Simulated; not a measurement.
Take TiB₂ (space group P6/mmm, No. 191; a = 3.0173 Å, c = 3.1849 Å) as the base. Axes: x lies along a and z along c of the hexagonal cell.

Level of theory: plane-wave PAW DFT at the PBEsol level (unnamed code 420 eV), without spin-orbit coupling, earlier PAW set.

Modification: an isotropic linear strain of +2.66 %; the atoms relax in the strained cell.

**Question.** Predict the stress tensor and what it implies for the stiffness.

**Answer.** Stress of the strained cell less that of the base (GPa, compression positive):
```
  -19.5     0.0     0.0
    0.0   -19.5     0.0
    0.0     0.0   -15.6
```

Then B = −ΔP/(ΔV/V₀) with ΔV/V₀ = 0.0819 gives secant stiffness values (nonlinear terms included at this strain): B (at held cell shape, above the free-shape value) ≈ 222 GPa.

As a check, the harmonic strain energy −½ V₀ Δσ:ε is 38 meV/atom; the computed energy rise is 41 meV/atom.

Both cells are metallic and were solved on a 13 × 13 × 10 k-mesh. Whether these cells are dynamically stable was not tested. All final runs are without spin polarisation.
